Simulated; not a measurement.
One thermal frame of WSi2 (C11b type), cell Si36W18, started from the crystal [in the run: it stayed crystalline; mean temperature 1266 K (target 1220 K); density 9.35 g/cm³, volume +6 % from the start crystal's; mean pressure -0.9 GPa against a target of 0; under uneven stress (diagonal components 1.3 GPa apart)], 1220 K, computed (plane waves, PAW) at several levels on the same positions and k-sampling (2x2x2 mesh shifted by half a step); no spin polarisation or spin-orbit coupling.

The frame comes from MD with PBE. The base level is PBE (cutoff 420 eV), whose static pressure on this k-sampling is -2.3 GPa. On the run's last frame a denser k-mesh moved the forces by 0.047 eV/Å rms, the static pressure by 0.06 GPa and the free energy by 2 meV/atom, which is about how far such values are converged. That check is the base level's. Differences between levels on one k-sampling err less than the absolute values. Cutoffs of the other levels: 500 eV for r2SCAN, the files' default (420 eV for most) otherwise. Volume per atom 14.20 Å³.

```
level   static pressure less the base's (GPa)  rms force change from the base (eV/Å)            cost
------  -------------------------------------  -------------------------------------  --------------
PBE                                         0                                      0          (base)
r2SCAN                             (withheld)                             (withheld)  (not compared)
```

Question: Some entries are withheld; supply them.

Answer: 
- r2SCAN, static pressure less the base's (GPa): -4.2
- r2SCAN, rms force change from the base (eV/Å): 0.07

The program is a quantum-chemistry and plane-wave code.
